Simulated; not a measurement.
We look at the adsorption energy of N2 on slab B, per molecule. Reaction: cell B + N2 (gas) → cell A. Negative: the products are lower in energy.

Cell A: a slab of Fe (bcc, Im-3m) cut along (111), 38 atoms, hexagonal cell of 8.01 Å (55.6 Å²), symmetry P3m1 within 0.02 Å, 8.6 Å thick under 16 Å of vacuum, in-plane vectors held at the crystal's; planes from bottom to top: Fe4 × 9 | N × 2, its two faces unlike (dipole correction applied); added, foreign or displaced atoms, above the top plane: N2 bound through N to 1 Fe at 1.81 Å; against B it holds N2 more, on a cell with four atoms a plane; spin state with PBE: parallel moments, net moment 87.8 μB a cell, k-point mesh 5×5×1.
```yaml
crystal:
  lattice:
    - [8.00966, 0.00000, 0.00000]
    - [4.00483, 6.93657, 0.00000]
    - [0.00000, 0.00000, 24.72127]
  atoms:
    - { symbol: Fe, position: [0.16772, 0.16457, 0.32797] }
    - { symbol: Fe, position: [0.66667, 0.16667, 0.32749] }
    - { symbol: Fe, position: [0.16772, 0.66772, 0.32797] }
    - { symbol: Fe, position: [0.66457, 0.66772, 0.32797] }
    - { symbol: Fe, position: [0.83333, 0.33333, 0.35825] }
    - { symbol: Fe, position: [0.33334, 0.33333, 0.35825] }
    - { symbol: Fe, position: [0.83333, 0.83334, 0.35825] }
    - { symbol: Fe, position: [0.33333, 0.83333, 0.35987] }
    - { symbol: Fe, position: [0.99933, 0.00033, 0.38593] }
    - { symbol: Fe, position: [0.50033, 0.00033, 0.38593] }
    - { symbol: Fe, position: [0.00000, 0.50000, 0.38554] }
    - { symbol: Fe, position: [0.50033, 0.49933, 0.38593] }
    - { symbol: Fe, position: [0.16700, 0.16600, 0.42296] }
    - { symbol: Fe, position: [0.66667, 0.16667, 0.42278] }
    - { symbol: Fe, position: [0.16700, 0.66700, 0.42296] }
    - { symbol: Fe, position: [0.66600, 0.66700, 0.42296] }
    - { symbol: Fe, position: [0.83304, 0.33304, 0.45554] }
    - { symbol: Fe, position: [0.33393, 0.33304, 0.45554] }
    - { symbol: Fe, position: [0.83304, 0.83393, 0.45554] }
    - { symbol: Fe, position: [0.33333, 0.83333, 0.45717] }
    - { symbol: Fe, position: [0.00168, 0.99916, 0.48888] }
    - { symbol: Fe, position: [0.49916, 0.99916, 0.48888] }
    - { symbol: Fe, position: [0.00000, 0.50000, 0.48809] }
    - { symbol: Fe, position: [0.49916, 0.50168, 0.48888] }
    - { symbol: Fe, position: [0.16631, 0.16738, 0.52554] }
    - { symbol: Fe, position: [0.66667, 0.16667, 0.52612] }
    - { symbol: Fe, position: [0.16631, 0.66631, 0.52554] }
    - { symbol: Fe, position: [0.66738, 0.66631, 0.52554] }
    - { symbol: Fe, position: [0.83390, 0.33390, 0.55241] }
    - { symbol: Fe, position: [0.33220, 0.33390, 0.55241] }
    - { symbol: Fe, position: [0.83390, 0.83220, 0.55241] }
    - { symbol: Fe, position: [0.33333, 0.83333, 0.55712] }
    - { symbol: Fe, position: [0.99183, 0.00409, 0.58376] }
    - { symbol: Fe, position: [0.50409, 0.00409, 0.58376] }
    - { symbol: Fe, position: [0.00000, 0.50000, 0.58391] }
    - { symbol: Fe, position: [0.50409, 0.49183, 0.58376] }
    - { symbol: N, position: [0.33333, 0.83333, 0.63030] }
    - { symbol: N, position: [0.33333, 0.83333, 0.67657] }
```

Cell B: a slab of Fe (bcc, Im-3m) cut along (111), 36 atoms, hexagonal cell of 8.01 Å (55.6 Å²), symmetry P-3m1 within 0.02 Å, 6.3 Å thick under 16 Å of vacuum, in-plane vectors held at the crystal's; planes from bottom to top: Fe4 × 9; all atoms within 0.5 Å of the crystal's sites, so no reconstruction; spin state with PBE: parallel moments, net moment 89.0 μB a cell, k-point mesh 5×5×1.
```
CELL_PARAMETERS angstrom
      8.00966     0.00000     0.00000
      4.00483     6.93657     0.00000
      0.00000     0.00000    22.53986
ATOMIC_POSITIONS crystal
  Fe 0.16667 0.16667 0.35952
  Fe 0.66667 0.16667 0.35952
  Fe 0.16667 0.66667 0.35952
  Fe 0.66667 0.66667 0.35952
  Fe 0.83333 0.33333 0.39325
  Fe 0.33333 0.33333 0.39325
  Fe 0.83333 0.83333 0.39325
  Fe 0.33333 0.83333 0.39325
  Fe 0.00000 0.00000 0.42309
  Fe 0.50000 0.00000 0.42309
  Fe 0.00000 0.50000 0.42309
  Fe 0.50000 0.50000 0.42309
  Fe 0.16667 0.16667 0.46391
  Fe 0.66667 0.16667 0.46391
  Fe 0.16667 0.66667 0.46391
  Fe 0.66667 0.66667 0.46391
  Fe 0.83333 0.33333 0.50000
  Fe 0.33333 0.33333 0.50000
  Fe 0.83333 0.83333 0.50000
  Fe 0.33333 0.83333 0.50000
  Fe 0.00000 0.00000 0.53609
  Fe 0.50000 0.00000 0.53609
  Fe 0.00000 0.50000 0.53609
  Fe 0.50000 0.50000 0.53609
  Fe 0.16667 0.16667 0.57691
  Fe 0.66667 0.16667 0.57691
  Fe 0.16667 0.66667 0.57691
  Fe 0.66667 0.66667 0.57691
  Fe 0.83333 0.33333 0.60675
  Fe 0.33333 0.33333 0.60675
  Fe 0.83333 0.83333 0.60675
  Fe 0.33333 0.83333 0.60675
  Fe 0.00000 0.00000 0.64048
  Fe 0.50000 0.00000 0.64048
  Fe 0.00000 0.50000 0.64048
  Fe 0.50000 0.50000 0.64048
```

Reference: an isolated N2 molecule (singlet) in a box of 11 × 11 × 13 Å.

Computed with an electronic-structure code (plane waves, PAW), the program's default PAW set, cutoff 420 eV. The structures are at rest with PBE, within the held lattices. Neutral cells; Fermi-Dirac smearing of at most 0.10 eV in the solids, energies taken to zero width. Larger cells are relaxed from a start prepared with the learned potential CHGNet, on a coarser mesh till forces fall under 0.03 eV/Å, which some starts already meet. A dispersion term (D3(BJ), or D4 for r2SCAN) was computed beside these levels and is taken off wherever the name lacks it. Space groups of crystals are read within 0.01 Å. No zero-point or thermal terms. No structure search was made; lower ones may exist. No Hubbard U is applied. Spin states are those reached from the starting moments, not proven ground states. No correction for cell size. Cell A has symmetry P3m1 within 0.02 Å and got no random move, so less symmetric positions, which may lie lower, weren't tried.

Problem. Estimate the value that PBE returns for this input.

Solution. -0.56 eV, for cell B + N2 (gas) → cell A.

The program is a quantum-chemistry and plane-wave code.
